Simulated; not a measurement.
Output of an unnamed-code run (abridged):

```
WARN output.stress: scf.convergence.dr2_threshold = 1e-7 eV (the SCF's general default) is looser than the 3e-10 eV advised for a printed stress (1e-10 eV for …
WARN output.stress: scf.exx.energy_threshold = 1e-6 eV is looser than the 3e-8 eV advised for a stress under a hybrid functional (1e-8 eV for each atom of the …
Pseudopotentials: kind: paw
Pseudopotential: Be, paw, valence charge 2
Pseudopotential: C, paw, valence charge 4
davidson cushion auto → on  (no smearing: the cushion is to keep the highest requested band from converging to the state above it …
Crystal: 3 atoms, lattice volume = 20.714 Å³
Basis set: ecut = 420 eV, 411 PW (Γ), exchange–correlation on 48×48×48 points (8 copies of the dense FFT grid, shifted against one another)
Bands: 8, of which v1, the nominal top of the filled ones, is band 4 counted from 1 (3 counted from 0)
Symmetry: 48 space group operations
Space group: Fm-3m (ITA 225), of the structure as read, at distance tolerance 2.7e-5 Å
k-points: 56 of 1331
PAW frozen core: Be, regenerated for the run's functional, and the local potential with it
PAW frozen core: C, regenerated for the run's functional, and the local potential with it
Initial density: superposition of atomic densities (neutral atoms: chi_scale 0, normalization atom), corrected by the library's trained network
Initial wavefunctions: pseudopotential atomic-orbital guess
Eigensolver: davidson
Functional: x = pbe(κ = 0.804, μ = 0.2195149727645171), c = pbe(β = 0.06672455060314922), warm-up for x = pbe(κ = 0.804, μ = 0.2195149727645171) + 0.25 (exact − pbe) at short range (hse, ω = 0.20786987370883472 Å⁻¹), c = pbe(β = [...]
   [... inner SCF lines left out ...]
SCF 1 stopped early in 2 iterations: F = -437.160627 eV  dr2 = 5.61e-6
Functional: x = pbe(κ = 0.804, μ = 0.2195149727645171) + 0.25 (exact − pbe) at short range (hse, ω = 0.20786987370883472 Å⁻¹), c = pbe(β = 0.06672455060314922); HSE06 as pw.x's `hse` composes it (authors' and Libxc's form: `xc: wpbeh`)
Exchange kernel: α = 0.2500, screened, ω = 0.2079 Å⁻¹, Wigner–Seitz truncation, v(0) = 1046.9320 eV·Å³, q-mesh 11×11×11, nearest image of the exchange supercell L = 33.91 Å, pair-density grid 12×12×12, without the augmentation charges, whose [...]
SCF 2 stopped early in 5 iterations: F = -437.540411 eV  dr2 = 1.25e-6
hybrid outer 1: dexx = +1.875e-3 eV, tail = 4.30e-6 eV
Exchange kernel: α = 0.2500, screened, ω = 0.2079 Å⁻¹, Wigner–Seitz truncation, v(0) = 1046.9320 eV·Å³, q-mesh 11×11×11, nearest image of the exchange supercell L = 33.91 Å, pair-density grid 12×12×12, without the augmentation charges, whose [...]
SCF 3 converged in 4 iterations: F = -437.540426 eV  dr2 = 2.07e-10
hybrid outer 2: dexx = +1.163e-7 eV, tail = 8.32e-10 eV, Δε = 1.42e-3 eV (about 2.27e-5 eV left of the loop's levels)
hybrid SCF converged: 2 outer / 9 inner (+2 warm-up), last move |dexx| = 1.16e-7 eV, tail = 8.32e-10 eV
Stability not checked (fock_operator)
Free energy (F): -437.540426 eV
Frozen-core exchange: fock
Harris-Foulkes:  -437.540426 eV  (|F-HF|=3.64e-12)
Internal energy: -437.540426 eV  (E = F + TS)
E sigma→0 (E₀):  -437.540426 eV
Fermi energy:    8.882029 eV
--- Per-component energies (eV) ---
  E_band       = 14.782264
  E_kinetic    = 133.893400
  E_local      = -87.529449  (includes V_loc(G=0)·N_el)
  E_nonlocal   = 34.309768
  E_hartree    = 27.838309
  E_xc         = -72.793923
  E_vxc        = -83.476616  (∫ρ·V_xc dr)
  E_exx        = -14.689046  (= α·E_x^exact, valence–valence)
  E_paw        = -220.029765  (= ΣΔE_a)
  E_vpaw       = -8.713383  (= ΣTr[D̂ρ^β])
  E_aug_tail   = 0.000005  (compensation charges beyond the density's cutoff)
  E_ewald      = -238.505371
  E_core_change = -0.034353  (= ΣΔE_core)
  E_smearing   = -0.000000  (= −TS)
  E_closure    = 0.000000  (closes the sum)
  Σ components = -437.540426   (vs F -437.540426, Δ=-5.68e-14)
--- Forces (eV/Å), atoms counted from 1 ---
  atom   1  Be     0.00000000     0.00000000     0.00000000
   [... zero for the other atoms too ...]
  max |Σ_I F_I| component: 4.63e-17 eV/Å
--- Stress (GPa, compression-positive) ---
       -7.393188      -0.000000      -0.000000
       -0.000000      -7.393188      -0.000000
        0.000000      -0.000000      -7.393188
  P = ⅓ Tr σ = -7.3932 GPa (-73.932 kbar)
  The stress holds the Pulay correction. Without it, at fixed plane waves, as pw.x and ABINIT print it: P = -7.6069 GPa
--- Band table (eV; the first three rows and the last of 56) ---
  k-point 0: bands = ["-7.6477", "8.8820", "8.8820", "8.8820", "13.9662", "13.9662", "13.9662", "16.6278"]
  k-point 1: bands = ["-7.5042", "7.6854", "8.6171", "8.6171", "14.3564", "14.3564", "14.7017", "16.9828"]
  k-point 2: bands = ["-7.0786", "5.4114", "8.0596", "8.0596", "15.0946", "15.0946", "15.5868", "17.9598"]
  k-point 55: bands = ["-3.4551", "1.7400", "2.3099", "3.2333", "15.2018", "18.2591", "19.4141", "20.1449"]
```

The structure:

```xyz
3
Lattice="0.0000 2.1798 2.1798 2.1798 0.0000 2.1798 2.1798 2.1798 0.0000" Properties=species:S:1:pos:R:3 pbc="T T T"
Be     3.2697     3.2697     3.2697
Be     1.0899     1.0899     1.0899
C      0.0000     0.0000     0.0000
```

Task: What input produced this log?

Result: Other spellings and defaults could give the same log, and not every line can be read from it. The input that was run (DFT, HSE06, plane waves, default PAW files made with PBE):

Unnamed-code input:
```yaml
crystal:
  lattice:
    - [0.000000, 2.179769, 2.179769]
    - [2.179769, 0.000000, 2.179769]
    - [2.179769, 2.179769, 0.000000]
  atoms:
    - { symbol: Be, position: [0.750000, 0.750000, 0.750000] }
    - { symbol: Be, position: [0.250000, 0.250000, 0.250000] }
    - { symbol: C, position: [0.000000, 0.000000, 0.000000] }
basis:
  ecutwfc: 420.0 eV
kpoints:
  mp_grid: { grid: [11, 11, 11] }
hamiltonian:
  xc: hse06
  pseudopotentials: { kind: paw }
scf:
  occupations: { method: fixed }
output:
  forces: true
  eigenvalues: true
  stress: true
```

The starting cell comes from a database of computed structures (which also holds hypothetical and non-ambient phases and stackings), without a prior relaxation at this level. Its lattice was rescaled by a random factor within 2.5 % of one. With a pressure of about -7 GPa the cell is away from its equilibrium volume at this level. The unnamed code's pressure includes its estimate of the finite-basis (Pulay) stress. Another mesh or the band path of this cell gives a smaller gap, so this value is not converged in the mesh.

The unnamed code is an electronic-structure program.
